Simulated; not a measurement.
A computed series for SiC: response to strain

Consider SiC (space group P6_3mc, No. 186).

```yaml
crystal:
  lattice:
    - [3.09412, 0.00000, 0.00000]
    - [-1.54706, 2.67959, 0.00000]
    - [0.00000, 0.00000, 10.12917]
  atoms:
    - { symbol: Si, position: [0.00000, 0.00000, 0.00031] }
    - { symbol: Si, position: [0.00000, 0.00000, 0.50031] }
    - { symbol: Si, position: [0.66667, 0.33333, 0.75025] }
    - { symbol: Si, position: [0.33333, 0.66667, 0.25025] }
    - { symbol: C, position: [0.00000, 0.00000, 0.81285] }
    - { symbol: C, position: [0.00000, 0.00000, 0.31285] }
    - { symbol: C, position: [0.66667, 0.33333, 0.56221] }
    - { symbol: C, position: [0.33333, 0.66667, 0.06221] }
```

Cartesian axes are those of the cell as printed.

Strains are applied to the cell and any free atomic positions relax; under biaxial strain the out-of-plane vector relaxes too.

All numbers come from PBE/PAW, spin-orbit coupling left out, earlier PAW set.

Notes on the quantities. pressure: mean of the normal stresses, compression positive.

| change | pressure | band gap | shortest interatomic distance |
|---|---|---|---|
| base | 0.00 GPa | 2.22 eV | 189.3 pm |
| biaxial strain −4.99 %, plane normal [001], relaxed out of plane | 23.69 GPa | 1.70 eV | 182.6 pm |
| biaxial strain −4.49 %, plane normal [001], relaxed out of plane | 20.90 GPa | 1.77 eV | 183.3 pm |
| tensor shear ε_xy = +0.91 % | 0.02 GPa | 2.08 eV | 188.7 pm |

Whether these cells are dynamically stable was not tested.
